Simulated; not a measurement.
Converging the k-point mesh at a smearing width of 0.02 eV: PtAl2 (I4mm, 3 atoms in the cell)

```xyz
3
Lattice="0.0000 2.9639 2.9639 2.9639 0.0000 2.9639 2.9639 2.9639 0.0000" Properties=species:S:1:pos:R:3 pbc="T T T"
Al     1.4819     1.4819     1.4819
Al     4.4458     4.4458     4.4458
Pt     0.0000     0.0000     0.0500
```

Computed with PBE (plane waves, PAW).

Base settings: basis.ecutwfc = 420 eV; kpoints.mp_grid.grid = 10 10 10; hamiltonian.xc = pbe; hamiltonian.pseudopotentials = {kind: paw} (the program's default PAW files); scf.occupations.method = gaussian; scf.occupations.width = 0.1 eV.

In this ladder: scf.occupations.width = 0.02 eV.

Only quantities that move along the ladder and can be compared are tabulated.

The count of work is k-points × plane waves × bands × iterations; it is no time. 

The starting cell has typed, rounded lattice constants, without a prior relaxation at this level. Its lattice was rescaled by up to half a per cent. One atom was moved a little off its site on purpose. Spin polarisation is off. The program's pressure includes its estimate of the finite-basis (Pulay) stress.

Steps (kpoints.mp_grid.grid): 4 4 4; 5 5 5; 6 6 6; 7 7 7; 9 9 9; 11 11 11; 13 13 13; 15 15 15; 19 19 19; 23 23 23.

Question: What is the coarsest kpoints.mp_grid.grid that holds the pressure within 0.1 GPa of the last step, with all finer ones?

Answer: 6 6 6, at 0.032 of the last step's count of work; the step before is off by 0.13 GPa.

Question: What is the coarsest kpoints.mp_grid.grid that holds the free energy within 0.5 meV/atom of the last step, with all finer ones?

Answer: 19 19 19; the step before is off by 0.85 meV/atom.

Question: What is the coarsest kpoints.mp_grid.grid that holds the forces within 0.01 eV/Å of the last step, with all finer ones?

Answer: 6 6 6, at 0.032 of the last step's count of work; the step before is off by 0.040 eV/Å.

```csv
kpoints.mp_grid.grid,free energy less the last step's (meV/atom),pressure (GPa),largest difference of a force vector from the last step's (eV/Å),count of work / last
4 4 4,11.57,1.76,0.003,0.014
5 5 5,25.21,1.48,0.040,0.022
6 6 6,-4.31,1.29,0.004,0.032
7 7 7,3.54,1.42,0.003,0.043
9 9 9,-2.97,1.28,0.005,0.080
11 11 11,1.52,1.35,0.001,0.13
13 13 13,-0.44,1.31,0.002,0.21
15 15 15,0.85,1.34,0.001,0.31
19 19 19,0.19,1.36,0.000,0.59
23 23 23,0.00,1.35,0.000,1.0
```

Keys are those of the program.
